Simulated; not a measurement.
## MoTe2: Mo → Hg

Consider MoTe2 in the 2H-MoS2 type structure (space group P6_3/mmc, No. 194; a = 3.5419 Å, c = 14.1820 Å; layered, stacked along the Cartesian z axis).

The change: full substitution Mo → Hg, then cell and atoms are relaxed.

Level of theory: r2SCAN+rVV10 (PAW; 500 eV plane waves; scalar-relativistic without spin-orbit coupling), earlier PAW set. Settings: 13×13×4 k-points, 0.05 eV Fermi–Dirac smearing, for the changed cell.

The lattice parameter a increases by 0.531 Å (3.542 Å → 4.073 Å) and the c/a ratio decreases by 1.039 (4.004 → 2.965). The space group stays P6_3/mmc (No. 194) and the shortest interatomic distance goes up by 0.279 Å (2.721 Å → 3.000 Å). The band gap changes from 0.87 eV to zero.

Spin-orbit coupling, missing from the scalar runs, can matter with Te. Whether these cells are dynamically stable was not tested. As relaxed here, HgTe2 is a hypothetical phase, not in the database extracts checked. The final runs are not spin-polarised. HgTe2 changed shape or symmetry markedly on relaxing and may have left the parent's structure type.
